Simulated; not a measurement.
Starting geometry of a relaxation of a model of amorphous Si18Na6K6O42, as a machine-learned potential (CHGNet) left it. It is a model cell: composition and starting density were chosen by hand, and all elements were melted together.

```xyz
72
Lattice="10.3241 0.0000 0.0000 0.0000 10.3241 0.0000 0.0000 0.0000 10.3241" Properties=species:S:1:pos:R:3 pbc="T T T"
Si     3.1447     1.6168     5.7916
Si     8.0318     2.7632     0.7839
Si     0.4784     0.4903     4.9619
Si     6.5879     0.1969     0.0159
Si     8.5829     6.7236     6.4098
Si    10.0579     2.4065     2.6590
Si     1.2759     1.0810     0.4954
Si     5.8782     2.8879     9.3254
Si     4.1967     4.1453     7.1521
Si     1.3988     5.0274     1.9391
Si     6.0788     7.8454     4.7541
Si     7.3643     6.7279     2.3245
Si     7.1920     3.8144     6.7406
Si     0.4163     3.8244     9.7100
Si     3.8996     7.2785     7.0630
Si     9.4660     6.4494     3.4892
Si     2.7262     0.4540     3.1238
Si     5.5033    10.2376     2.8879
Na    10.1863     3.0856     6.3807
Na     7.8301     1.1298     4.2635
Na     0.4812     9.2790     7.5484
Na     1.0511     6.2757     7.7577
Na     3.8165     2.9608     2.0090
Na     7.0153     7.3121     8.8963
K      9.3744     8.7623     0.3132
K      6.9946     0.0957     6.8944
K      3.5550     9.9732     8.6543
K      4.3731     6.3298     0.2420
K      2.4265     7.5039     4.2427
K      6.1948     3.9312     3.7068
O      9.6371     6.4502     5.1143
O      1.4295     2.5603    10.1169
O      7.1374     9.4996     9.2801
O      8.2769     5.4190     2.9553
O      0.6034     6.2349     2.8000
O      1.5526     1.1101     6.0820
O      8.6619     7.7612     2.8150
O      0.0251     1.2064     1.5892
O      1.4087    10.0404     3.7839
O      6.9406     6.7228     0.8208
O      3.1408     3.1673     6.3936
O      4.6951     7.5287     5.5548
O      7.8863     2.8549     5.6961
O      7.9328     5.2753     6.8922
O      7.8302     1.1789     0.4854
O      5.7447     1.4683     3.0790
O      2.5722     1.0147     1.5851
O      4.8336     7.6227     8.3032
O      9.3002     7.4186     7.6468
O      5.6141     4.1688     6.3294
O      6.2666     9.3670     4.1152
O      9.2088     3.4477    10.2478
O      0.9053     5.1048     0.3639
O      2.9726     5.1055     2.1515
O      5.4869     1.3218     9.6669
O      8.4800     2.8284     2.3801
O     10.1645     1.8298     4.1773
O      0.4709     4.1981     8.1835
O      7.3305     7.6162     5.7750
O      7.0541     3.0367     8.2070
O      1.1411    10.1707     9.8390
O      6.5496     3.4789     0.4212
O      4.5585     3.6976     8.7447
O      4.2968     0.7339     6.3878
O      5.9238     9.7855     1.3451
O      3.5289     5.6147     7.1260
O      6.1161     6.8491     3.4332
O      3.0750     1.7451     4.0893
O      0.7759     3.6309     2.5753
O      9.6230    10.0356     5.6483
O      2.4444     7.9664     6.9620
O      3.9285     9.6804     3.0767
```

Level of theory: PBE, scalar-relativistic without spin-orbit coupling (plane waves to 420 eV, PAW). Sampling: the zone centre alone; Fermi-Dirac width 0.02 eV; no spin polarisation. The cell may change its volume and shape.

Cut-offs for bonds: Si-Si 2.60 Å, Si-Na 3.05 Å, Si-K 3.45 Å, Si-O 1.92 Å, Na-Na 3.65 Å, Na-K 4.06 Å, Na-O 3.20 Å, K-K 4.47 Å, K-O 3.50 Å, O-O 1.58 Å. Two cations that share two anions don't count as bonded, nor two that share one unless they lie closer than Si-Si 2.38 Å, Si-Na 2.96 Å, Si-K 3.36 Å, Na-Na 3.55 Å, Na-K 3.95 Å, K-K 4.34 Å.

Question: What does the relaxation do?

Answer: The energy falls by 15 meV/atom in 45 steps, and the largest force component goes from 0.39 to 0.017 eV/Å. The calculation finished and met its thresholds. The volume changes by +11.8 %, to 1230.0 Å³ (the energy change holds a step of up to some meV/atom where a fresh plane-wave basis is taken at the new cell). Stress components of up to 0.1 GPa stay. Mean coordination at one set of cut-offs (metal atoms count anions alone where O, N, F or Cl are present): Si 4.00 to 4.00, Na 5.50 to 4.00, K 6.33 to 5.67, O 3.40 to 3.10.

Question: Which 6 atoms move most, and how (Å, apart from the cell's own change and a common shift)?

Answer: 
| atom | dx | dy | dz |
|---|---|---|---|
| Na23 | -1.02 | 1.41 | 2.00 |
| Na21 | 0.07 | -0.91 | -1.10 |
| O46 | 0.72 | -0.59 | 0.74 |
| K26 | -1.00 | -0.39 | -0.11 |
| O71 | -0.12 | -0.76 | -0.43 |
| K28 | -0.42 | -0.73 | -0.24 |
